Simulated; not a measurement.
NH3 on the 1x1 (111) surface of fcc Pt, one in a 2x2 cell, started at the site 'bridge Pt-Pt (span 2.8 Å)'

These are PBE (plane waves to 420 eV, PAW) values and carry that method's errors.

Model: 20-atom slab, 6.9 Å thick at the start under the adsorbate (thin: gaps and levels are the slab's own), 6x6x1 mesh, Fermi-Dirac 0.1 eV, dipole correction, 8 atoms held, the rest relaxed; no symmetry held; no spin, no spin-orbit, no U, no dispersion correction. At the end it is bonded to Pt. In PBE it is, or lies within 0.03 eV of, the lowest of the starts that converged.

| Item | Result |
|---|---|
| adsorption energy against NH3(g) | -59 kJ/mol |
| work function of the top face | 2.62 eV |
| change of the work function | -3.06 eV |
| change of the step from the bottom to the top vacuum level, against the clean slab | -3.05 eV |
| energy released by relaxation | 0.84 eV |
| height of the binding atom over the mean of the host atoms within 0.3 Å of the top one | 2.200 Å |
| nearest host atoms of the binding atom | Pt at 2.15 Å, Pt at 3.57 Å, Pt at 3.57 Å |
| largest move of a host atom | 0.06 Å |
| note | in the relaxation the adsorbate left its starting site by 1.4 Å |
| cost | about 70 core-minutes (a rough figure) |

A negative adsorption energy means that the adsorbate is more stable on the surface than in its reference.
